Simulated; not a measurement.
Starting structure for NH2 on the 1x1 (111) surface of fcc Ag, one in a 2x2 cell, started at the site 'bridge Ag-Ag (span 2.9 Å)'.

```xyz
19
Lattice="5.8668 0.0000 0.0000 -2.9334 5.0808 0.0000 0.0000 0.0000 26.5000" Properties=species:S:1:pos:R:3 pbc="T T T"
Ag     0.0000     1.6936     9.6916
Ag    -1.4667     4.2340     9.6916
Ag     2.9334     1.6936     9.6916
Ag     1.4667     4.2340     9.6916
Ag     1.4667     0.8468    12.0709
Ag     0.0000     3.3872    12.0709
Ag     4.4001     0.8468    12.0709
Ag     2.9334     3.3872    12.0709
Ag     0.0000     0.0000    14.4291
Ag    -1.4667     2.5404    14.4291
Ag     2.9334     0.0000    14.4291
Ag     1.4667     2.5404    14.4291
Ag     0.0000     1.6936    16.8084
Ag    -1.4667     4.2340    16.8084
Ag     2.9334     1.6936    16.8084
Ag     1.4667     4.2340    16.8084
N      0.7333     0.4234    18.4484
H      1.5533     0.4234    19.0284
H     -0.0867     0.4234    19.0284
```

Calculation: PBE (plane waves to 420 eV, PAW).

Model: 19-atom slab, 7.1 Å thick at the start under the adsorbate (thin: gaps and levels are the slab's own), 6x6x1 mesh, Fermi-Dirac 0.1 eV, dipole correction, 8 atoms held, the rest relaxed; symmetry of the start imposed; spin-polarised, no spin-orbit, no U, no dispersion correction. Held atoms (counted from 1): 1, 2, 3, 4, 5, 6, 7, 8.

Question: Which atoms move most when this structure relaxes, how far, and what energy is gained?

Answer: the energy falls by 0.28 eV. The run ends with a moment of 0.0 μB a cell. At the end it is bonded to 2 Ag. In PBE it is, or lies within 0.03 eV of, the lowest of the starts that converged. Moves over a fifth of the largest (Å, atoms counted from 1):

```csv
atom,Δx,Δy,Δz
H19,0.10,-0.42,0.18
H18,-0.12,0.40,0.16
Ag13,-0.06,0.00,0.13
Ag14,-0.03,-0.05,0.13
Ag16,-0.08,-0.05,-0.11
N17,-0.02,-0.01,0.14
```

Path of the relaxation:

```tsv
step	E − E_final (eV)	largest force component (eV/Å)
1	0.278	0.614
2	0.081	0.496
3	0.032	0.752
4	0.002	0.255
5	0.001	0.115
6	0.000	0.003
7	0.000	0.003
```
